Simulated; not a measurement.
**Worked example: self-consistent single point of Sc (P-3m1, 2 atoms in the cell) in the unnamed code**

Computed with PBE (plane waves, PAW; the unnamed code).

Input as run:

Unnamed-code input:
```yaml
# Sc
crystal:
  lattice:
    - [1.65996500, -2.87514400, 0.00000000]
    - [1.65996500, 2.87514400, 0.00000000]
    - [0.00000000, 0.00000000, 5.28581000]
  atoms:
    - { symbol: Sc, position: [0.33333300, 0.66666700, 0.25945900] }
    - { symbol: Sc, position: [0.66666700, 0.33333300, 0.75000000] }
basis:
  ecutwfc: 30.9 Ry
kpoints:
  mp_grid:
    grid: [11, 11, 6]
hamiltonian:
  xc: pbe
  pseudopotentials:
    kind: paw
scf:
  occupations:
    method: fermi_dirac
    width: 0.0073 Ry
output:
  forces: true
  eigenvalues: true
  stress: true
```

Output (repeated stretches shortened):

```
WARN the atoms were moved onto the symmetric positions of the space group found under crystal.symmetry.tolerance 1.0e-5 (fractional …
WARN dft: RAYON_NUM_THREADS=1 ignored (pool sized by the plan → 1); use --threads N
Pseudopotentials: kind: paw
Pseudopotential: Sc, paw, valence charge 11
Crystal: 2 atoms, lattice volume = 50.455 Å³
Basis set: ecut = 420.4159175005146 eV, 989 PW (Γ), exchange–correlation on 48×48×72 points (8 copies of the dense FFT grid, shifted against one another)
Bands: 15, of which v1, the nominal top of the filled ones, is band 11 counted from 1 (10 counted from 0)
Symmetry: 12 space group operations
Space group: P-3m1 (ITA 164), of the structure as read, at distance tolerance 3.7e-5 Å
k-points: 84 of 726
Initial density: superposition of atomic densities (neutral atoms: chi_scale 0, normalization atom), corrected by the library's trained network
Initial wavefunctions: pseudopotential atomic-orbital guess
Eigensolver: davidson
Functional: x = pbe(κ = 0.804, μ = 0.2195149727645171), c = pbe(β = 0.06672455060314922)
SCF iter   1: F=—  HF=-4271.672923 eV  |F-HF|=—  |Δ(HF+E_count)|=         —  Δρ=1.75e-3  dr2=1.42e-3  ethr=1.77e-3  ⟨swp⟩=3.1  Hψ=5193  notcnv=0
all-band conjugate gradients solve this SCF's bands
preconditioner: auto → none
SCF iter   2: F=—  HF=-4271.672445 eV  |F-HF|=—  |Δ(HF+E_count)|=   4.78e-4  Δρ=1.09e-3  dr2=6.15e-4  ethr=6.44e-6  ⟨swp⟩=1.2  Hψ=2016  notcnv=0
SCF iter   3: F=—  HF=-4271.672519 eV  |F-HF|=—  |Δ(HF+E_count)|=   7.40e-5  Δρ=1.54e-4  dr2=2.66e-5  ethr=2.79e-6  ⟨swp⟩=2.0  Hψ=1515  notcnv=0
SCF iter   4: F=—  HF=-4271.672516 eV  |F-HF|=—  |Δ(HF+E_count)|=   2.82e-6  Δρ=1.15e-4  dr2=3.69e-5  ethr=1.21e-7  ⟨swp⟩=2.0  Hψ=1990  notcnv=0
SCF iter   5: F=—  HF=-4271.672509 eV  |F-HF|=—  |Δ(HF+E_count)|=   7.42e-6  Δρ=2.02e-5  dr2=3.85e-7  ethr=1.21e-7  ⟨swp⟩=2.3  Hψ=1671  notcnv=0
SCF iter   6: F=-4271.672509 eV  HF=-4271.672509 eV  |F-HF|=2.44e-9  |Δ(HF+E_count)|=   2.41e-8  Δρ=3.12e-6  dr2=2.15e-9  ethr=4.55e-10  ⟨swp⟩=4.9  Hψ=4925  notcnv=0
SCF 1 converged in 6 iterations: F = -4271.672509 eV  dr2 = 2.15e-9
SCF converged after 6 iterations
Free energy (F): -4271.672509 eV
Harris-Foulkes:  -4271.672509 eV  (|F-HF|=2.44e-9)
Internal energy: -4271.543118 eV  (E = F + TS)
E sigma→0 (E₀):  -4271.607814 eV
Entropy (-TS):   -0.129391 eV (-64.695 meV/atom)
Fermi energy:    8.997584 eV
--- Per-component energies (eV) ---
  E_band       = -344.058303
  E_kinetic    = 519.831940
  E_local      = -1706.561975  (includes V_loc(G=0)·N_el)
  E_nonlocal   = 166.244492
  E_hartree    = 582.699454
  E_xc         = -207.774311
  E_vxc        = -257.099554  (∫ρ·V_xc dr)
  E_paw        = -1910.827590  (= ΣΔE_a)
  E_vpaw       = -231.871739  (= ΣTr[D̂ρ^β])
  E_aug_tail   = 0.000022  (compensation charges beyond the density's cutoff)
  E_ewald      = -1715.155150
  E_smearing   = -0.129391  (= −TS)
  E_closure    = -0.000000  (closes the sum)
  Σ components = -4271.672509   (vs F -4271.672509, Δ=0.00e0)
--- Forces (eV/Å), atoms counted from 1 ---
  atom   1  Sc    -0.00000000    -0.00000000    -0.17083402
  atom   2  Sc     0.00000000     0.00000000     0.17083402
  max |Σ_I F_I| component: 9.25e-18 eV/Å
--- Stress (GPa, compression-positive) ---
       -0.586800       0.000000       0.000000
        0.000000      -0.586800      -0.000000
        0.000000       0.000000      -1.744092
  P = ⅓ Tr σ = -0.9726 GPa (-9.726 kbar)
  The stress holds the Pulay correction. Without it, at fixed plane waves, as pw.x and ABINIT print it: P = -0.9955 GPa
--- Band table (eV; the first three rows and the last of 84) ---
  k-point 0: bands = ["-40.4782", "-40.4185", "-19.2779", "-18.9597", "-18.9597", "-18.9039", "-18.9039", "-18.8921", "3.9149", "7.3541", "9.3960", "10.5798", "10.5798", "10.7061", "10.9761"]
  k-point 1: bands = ["-40.4743", "-40.4224", "-19.2531", "-18.9560", "-18.9560", "-18.9184", "-18.9075", "-18.9075", "4.0926", "7.0594", "9.3897", "10.5143", "10.5143", "10.5918", "10.8853"]
  k-point 2: bands = ["-40.4638", "-40.4330", "-19.1852", "-18.9894", "-18.9463", "-18.9463", "-18.9174", "-18.9174", "4.6050", "6.2928", "9.5293", "10.2918", "10.4603", "10.4603", "10.6891"]
  k-point 83: bands = ["-40.4135", "-40.4125", "-19.2018", "-19.2010", "-19.1060", "-19.0900", "-18.9598", "-18.9581", "8.3778", "8.4324", "9.0628", "9.0770", "9.2282", "9.2796", "11.2226"]
```

The run converged in 6 iterations.

The starting cell has typed, rounded lattice constants, without a prior relaxation at this level. Its lattice was rescaled by up to half a per cent. One atom was moved a little off its site on purpose. The unnamed code's pressure includes its estimate of the finite-basis (Pulay) stress.
